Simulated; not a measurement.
Effect of strain tensor (xx, yy, zz, yz, xz, xy) = (−0.46, +0.62, +0.37, +1.58, −1.25, +0.14) % on GeO2

The reference is GeO2 in the rutile structure (space group P4_2/mnm, No. 136; a = 4.488 Å, c = 2.905 Å). Axes: x, y, z lie along a, b, c of the conventional cell.

The change: the symmetric strain tensor [-0.0046 0.0014 -0.0125; 0.0014 0.0062 0.0158; -0.0125 0.0158 0.0037]; the atoms relax in the strained cell.

Method: PBE, PAW, cutoff 420 eV, spin-orbit coupling left out. k-mesh 8×8×11 (Γ-centred); smearing 0.05 eV (Fermi–Dirac).

The volume per atom grows by 0.05 Å³ to 9.80 Å³ and the space group becomes P-1 (No. 2) (base: P4_2/mnm (No. 136)). The shortest interatomic distance decreases by 0.026 Å, from 1.899 Å to 1.873 Å and the energy rises by 6.9 meV/atom. The pressure (mean of the normal stresses, compression positive) goes from zero to -1.00 GPa and the band gap decreases by 0.08 eV to 1.15 eV. The gap character stays direct at Γ and the electron mass changes from 0.19 mₑ along c, 0.22 mₑ across (at Γ) to 0.19 mₑ along z, 0.22 mₑ across (at Γ). The valence-band top at Γ (three highest levels, from the VBM) goes from 0.00, -0.79, -0.79 eV to 0.00, -0.75, -0.81 eV and the largest internal atomic displacement amounts to 0.016 Å. The stress (xx, yy, zz, yz, xz, xy; compression positive) is (0.06, -1.23, -1.83, -4.05, 3.23, -0.71) GPa.

Final structure:

```
CELL_PARAMETERS angstrom
      4.46686     0.00606    -0.05609
      0.00606     4.51532     0.07068
     -0.03631     0.04575     2.91572
ATOMIC_POSITIONS crystal
  Ge 0.00000 0.00000 0.00000
  Ge 0.50000 0.50000 0.50000
  O  0.30517 0.30930 0.00012
  O  0.80500 0.19087 0.49676
  O  0.19500 0.80913 0.50324
  O  0.69483 0.69070 0.99988
```

Masses are band curvatures over ±0.01 Å⁻¹ around the edge. Whether these cells are dynamically stable was not tested. k-point labels follow each cell's own Brillouin zone.
